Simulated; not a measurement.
Start from Cu in the fcc (Cu type) structure (space group Fm-3m, No. 225; a = 3.6299 Å; relaxed with 0.1 eV smearing). Axes: x, y, z lie along the cube axes.

Level of theory: plane-wave PAW DFT at the PBE level (unnamed code 420 eV), no SOC.

Base values:

The shortest interatomic distance comes out as 256.7 pm.

The change: tensor shear ε_xy = +2.53 % (engineering shear γ = 0.0506), atoms relaxed at fixed cell.

### Question
Estimate the effect on the shortest interatomic distance.

### Answer
The shortest interatomic distance decreases by 6.5 pm (256.7 pm → 250.2 pm).

### Question
Estimate the effect on the stress.

### Answer
The stress (xx, yy, zz, yz, xz, xy; compression positive) comes out as (0.6, 0.6, 0.0, 0.0, 0.0, -4.0) GPa.

### Question
Predict the new energy relative to the base.

### Answer
The energy increases by 7.6 meV/atom.

The cells carry an imposed strain or load. No phonon test of stability was made. The final runs are not spin-polarised.
